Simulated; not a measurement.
The parent structure is ZnSiP$_{2}$ in the chalcopyrite structure (space group I-42d, No. 122; a = 5.419 Å, c = 10.540 Å). Axes: x, y, z lie along a, b, c of the conventional cell.

Calculations: PBE (plane waves to 420 eV, PAW, without spin-orbit coupling).

For the base:

| Item | Result |
|---|---|
| Hole mass | 0.16 mₑ along c, 0.40 mₑ across (at Γ) |
| Pressure | 0.00 GPa |

Modification: uniaxial strain ε_xx = −0.75 %, all other strain components held at zero; the atoms relax in the strained cell.

Q: Predict the new energy relative to the base.

A: The energy grows by 0.5 meV/atom.

Q: How does this affect the hole mass?

A: The hole mass changes from 0.16 mₑ along c, 0.40 mₑ across (at Γ) to 0.16 mₑ along z, 0.40 mₑ across (at Γ).

Q: Predict the new pressure.

A: The pressure (mean of the normal stresses, compression positive) goes from zero to 0.64 GPa.

The levels and masses belong to the bands next to the band gap. Effective masses come from finite differences of ±0.01 Å⁻¹. Stability against distortions was not tested.

The program is a first-principles code.
